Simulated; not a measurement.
A thermal frame of Pd (fcc), cell Pd32, started from the crystal, held near 7 GPa [in the run: it stayed crystalline]. These are PBE (plane waves, PAW) values and carry that method's errors.

```yaml
plane_wave_cutoff: 420 eV
k-points: 2x2x2 mesh shifted by half a step
spin: not polarised; no spin-orbit coupling
```

A check of the k-sampling: on the last frame of the same run a denser mesh moved the PBE forces by 0.027 eV/Å rms, the static pressure by -0.32 GPa and the free energy by -20 meV/atom.

```xyz
32
Lattice="7.8148 0.0000 0.0000 0.0000 7.8148 0.0000 0.0000 0.0000 7.8148" Properties=species:S:1:pos:R:3:forces:R:3 pbc="T T T"
Pd   -0.1222   -0.0833    0.1105   0.697  -0.811  -0.210
Pd    0.0773    1.6863    2.0386  -0.634   0.561   0.369
Pd    1.9473   -0.1574    2.0258   0.421  -0.031   0.215
Pd    1.9994    1.7331    0.0883  -0.500   0.460  -0.303
Pd    0.0459   -0.1204    4.1204  -0.502  -0.565  -1.083
Pd   -0.0625    1.7963    5.9331   0.274   0.260   0.132
Pd    1.8590   -0.1952    5.9324   0.741  -0.131   0.666
Pd    2.0462    1.7777    4.0589  -0.499  -0.064  -0.374
Pd    0.0207    3.7311    0.1087   0.336   0.031   0.059
Pd    0.1256    5.7496    2.1013  -0.984   0.077  -0.431
Pd    1.8730    3.6675    2.0918   0.900   0.294  -0.980
Pd    1.9418    5.7586    0.1053   0.088  -0.518  -0.359
Pd    0.0111    3.7245    3.8718  -0.049  -0.163   1.227
Pd   -0.0160    5.5783    5.9447   0.321   0.672  -0.204
Pd    1.9064    3.6852    5.9372   0.534   0.320   0.135
Pd    1.9963    5.6919    3.9555  -0.331   0.129   0.581
Pd    3.9330   -0.1244    0.1517   0.286  -0.807  -0.427
Pd    3.8915    1.8043    1.9939   0.340   0.227   0.349
Pd    5.8630   -0.2183    2.0842   0.101   0.272  -0.312
Pd    5.8950    1.9134    0.1353  -0.348  -0.696  -0.166
Pd    3.8939   -0.1639    3.9535   0.144  -0.135   0.220
Pd    3.8917    1.6541    5.9770   0.606   0.859  -0.186
Pd    5.9118   -0.2325    5.9807  -0.625   0.350  -0.249
Pd    5.8496    1.7710    3.9273  -0.181   0.109   0.327
Pd    3.9671    3.7657    0.0237  -0.682  -0.210   0.119
Pd    3.9184    5.6076    2.0180  -0.308   0.802  -0.588
Pd    5.9477    3.8091    2.0770  -0.385  -0.394  -0.444
Pd    5.8813    5.6421    0.0586   0.049   0.338   0.341
Pd    3.8742    3.8095    3.8849   0.359  -1.042   0.993
Pd    3.9097    5.6939    5.9054  -0.252   0.051   0.403
Pd    5.9076    3.7327    5.8785  -0.660  -0.168  -0.215
Pd    5.8013    5.7173    3.9531   0.745  -0.078   0.395
```

**Question.** At which temperature was this frame sampled?
A. 900 K
B. 310 K
C. 1520 K
D. 530 K

**Answer.** B, 310 K. The rms force component is 0.49 eV/Å.
